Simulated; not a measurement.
A structure of monoclinic HfO2 with Ta and N, 48 sites off equilibrium:

```xyz
48
Lattice="10.3230 0.0000 0.0000 0.0000 10.4240 0.0000 -0.8983 0.0000 5.2765" Properties=species:S:1:pos:R:3 pbc="T T T"
Ta     0.7101     2.3258     3.7452
Hf     0.7824     7.6042     3.7333
Hf     5.9407     2.3686     3.7280
Hf     5.9438     7.5989     3.7296
Hf     3.4850     2.8328     1.5471
Hf     3.4758     8.0309     1.5617
Hf     8.6295     2.8285     1.5301
Hf     8.6322     8.0425     1.5503
Hf     3.0206     4.9811     4.1605
Hf     3.0248    10.1965     4.2133
Hf     8.1874     4.9994     4.1838
Hf     8.2115    10.2099     4.1917
Hf     1.2286     0.2279     1.0935
Hf     1.2099     5.4509     1.0830
Hf     6.3949     0.2130     1.0924
Hf     6.3791     5.4331     1.0754
N     -0.3615     0.9768     4.4812
O     -0.4132     6.1092     4.4635
O      4.7499     0.8896     4.4816
O      4.7465     6.1015     4.4762
O      4.6559     4.3113     0.7775
O      4.6829     9.5108     0.7966
O      9.8289     4.3120     0.7749
O      9.8335     9.5357     0.8062
O      4.2403     3.5058     3.4288
O      4.2303     8.7106     3.4376
O      9.4454     3.5177     3.4143
O      9.3806     8.7127     3.4365
O      0.0550     1.7454     1.8715
O      0.0375     6.9311     1.8348
O      5.2013     1.6994     1.8502
O      5.1941     6.9090     1.8416
O      1.4267     3.7924     5.0505
O      1.4524     9.0634     5.1626
O      6.6029     3.8735     5.1336
O      6.6163     9.0772     5.1457
O      2.8598     1.3080     0.1927
O      2.8080     6.5154     0.1462
O      7.9697     1.3398     0.1418
O      7.9727     6.5398     0.1339
O      2.3078     1.3202     2.8484
O      2.3605     6.5085     2.7893
O      7.5319     1.2743     2.7731
O      7.5235     6.4850     2.7735
O      1.9422     3.9930     2.4337
O      1.9146     9.1689     2.5221
O      7.0889     3.9455     2.5019
O      7.0522     9.1490     2.4963
```

Computed with PBE (plane waves to 420 eV, PAW). Spin–orbit coupling is left out; the runs are not spin-polarised. Its k-point mesh 2×2×4, Fermi–Dirac width 0.01 eV.

Task: What forces act on the atoms (eV/Å, in the order given), and what is the pressure?

Result: 
```tsv
atom	Fx	Fy	Fz
Ta1	-0.016	-0.544	0.450
Hf2	0.231	0.034	0.213
Hf3	0.191	0.103	0.190
Hf4	0.165	0.027	0.177
Hf5	-0.286	-0.082	-0.260
Hf6	-0.181	-0.031	-0.199
Hf7	-0.071	-0.015	-0.108
Hf8	-0.204	-0.014	-0.256
Hf9	-0.231	-0.060	-0.285
Hf10	-0.285	0.143	-0.267
Hf11	-0.123	-0.079	-0.296
Hf12	0.037	0.223	-0.152
Hf13	0.143	0.250	0.116
Hf14	0.277	-0.188	0.233
Hf15	0.161	-0.031	0.208
Hf16	0.207	-0.087	0.279
N17	-0.389	-0.053	-0.212
O18	-0.166	-0.019	-0.024
O19	-0.103	-0.056	-0.022
O20	-0.125	-0.001	-0.075
O21	0.116	0.026	0.007
O22	0.116	0.014	0.066
O23	0.128	0.064	0.033
O24	0.110	0.009	0.083
O25	0.126	-0.025	0.025
O26	0.112	0.025	0.054
O27	0.095	0.084	0.023
O28	0.180	-0.057	0.012
O29	-0.094	0.149	-0.012
O30	-0.104	0.015	-0.016
O31	-0.125	0.025	-0.012
O32	-0.119	0.052	-0.005
O33	-0.064	0.016	0.080
O34	-0.109	-0.109	0.052
O35	-0.055	-0.089	0.025
O36	-0.128	-0.030	0.067
O37	0.323	0.128	-0.001
O38	0.080	0.078	-0.085
O39	0.104	0.036	-0.070
O40	0.126	0.050	-0.056
O41	0.107	-0.034	-0.090
O42	0.075	-0.068	-0.075
O43	0.091	-0.089	-0.053
O44	0.108	-0.067	-0.077
O45	-0.110	0.048	0.121
O46	-0.126	0.052	0.073
O47	-0.123	0.068	0.030
O48	-0.073	0.107	0.091
```

Pressure: 0.29 GPa.
